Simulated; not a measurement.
**Habitual settings against a tight run: LiNbO₃ (R-3c, 10 atoms in the cell)**

Self-consistent single point.

```xyz
10
Lattice="2.6800 1.5473 4.7141 -2.6800 1.5473 4.7141 0.0000 -3.0946 4.7141" Properties=species:S:1:pos:R:3 pbc="T T T"
Li     0.0000     0.0000     3.5356
Li     0.0000     0.0000    10.6067
Nb     0.0000     0.0000     7.0711
Nb     0.0000     0.0000     0.0000
O     -0.6452    -1.5473     5.8926
O      0.6452     1.5473     8.2496
O      1.6626     0.2149     5.8926
O     -1.6626    -0.2149     8.2496
O     -1.0174     1.3324     5.8926
O      1.0174    -1.3324     8.2496
```

Method: PBEsol, PAW files made with PBE (plane waves).

Base settings: basis.ecutwfc = 30.9 Ry; kpoints.mp_grid.grid = 6 6 6; hamiltonian.xc = pbesol; hamiltonian.pseudopotentials = {kind: paw} (the program's default PAW files); scf.occupations.method = fixed.

Tight run (finer mesh or higher cutoff; not a proven limit): basis.ecutwfc: 30.9 Ry → 43.4 Ry; kpoints.mp_grid.grid: 6 6 6 → 9 9 9; scf.convergence.dr2_threshold: default (1e-07 eV) → 1e-09 eV. It gave top of the valence band (on the code's own zero) 6.08 eV; gap on the k-point mesh 2.23 eV; pressure -18.05 GPa; largest force (vector length) 0.683 eV/Å.

Quick runs, as changes from the base:
- A: the base itself
- B: basis.ecutwfc: 30.9 Ry → 21.7 Ry; kpoints.mp_grid.grid: 6 6 6 → 4 4 4; hamiltonian.xc: pbesol → lda; scf.occupations.method: fixed → fermi_dirac; kpoints.mp_grid.shift: default → 0.5 0.5 0.5; scf.occupations.width: default → 0.0147 Ry; scf.convergence.dr2_threshold: default (1e-07 eV) → 0.0001 eV [LDA (PW92)]
- C: basis.ecutwfc: 30.9 Ry → 15.4 Ry; kpoints.mp_grid.grid: 6 6 6 → 2 2 2; hamiltonian.xc: pbesol → lda; kpoints.mp_grid.shift: default → 0.5 0.5 0.5 [LDA (PW92)]
- D: basis.ecutwfc: 30.9 Ry → 24.6 Ry
- E: basis.ecutwfc: 30.9 Ry → 18.4 Ry; kpoints.mp_grid.grid: 6 6 6 → 1 1 1; scf.convergence.dr2_threshold: default (1e-07 eV) → 0.001 eV
- F: basis.ecutwfc: 30.9 Ry → 15.4 Ry; kpoints.mp_grid.grid: 6 6 6 → 4 4 4; scf.convergence.dr2_threshold: default (1e-07 eV) → 0.0001 eV

Energies are extrapolated to zero smearing width, which holds to low order in the width alone.

Dashes: energy of B, C, another energy zero.

Gaps are read on each run's own mesh, which may miss the band edges.

† marks runs with another functional, U, potentials or spin treatment: their distance from the tight run is not a convergence error alone.

The count of work is k-points × plane waves × bands × iterations; it is no time. 

Pressures in the table are the program's without its Pulay estimate, at a fixed set of plane waves; the tight run's value above holds the estimate.

The starting cell comes from a database of computed structures (which also holds hypothetical and non-ambient phases and stackings), without a prior relaxation at this level. Its lattice was rescaled by a random factor within 2.5 % of one. In the base run, with a pressure of about -18 GPa the cell is away from its equilibrium volume at this level.

```csv
run,energy less tight (meV/atom),pressure less tight (GPa),largest miss in a force vector (eV/Å),gap on the mesh less tight (eV),count of work / tight
A,2.1,-0.36,0.000,-0.017,0.18
B†,–,-27.31,0.080,0.209,0.025
C†,–,-147.25,0.075,0.779,0.0045
D,68.0,-7.20,0.002,-0.018,0.13
E,1530.0,-58.52,0.618,-0.745,0.0022
F,2703.5,-138.96,0.010,0.067,0.023
```

Among the runs at the tight run's level, the energy misses run from 2.1 to 2703.5 meV/atom.

Keys are those of the program.
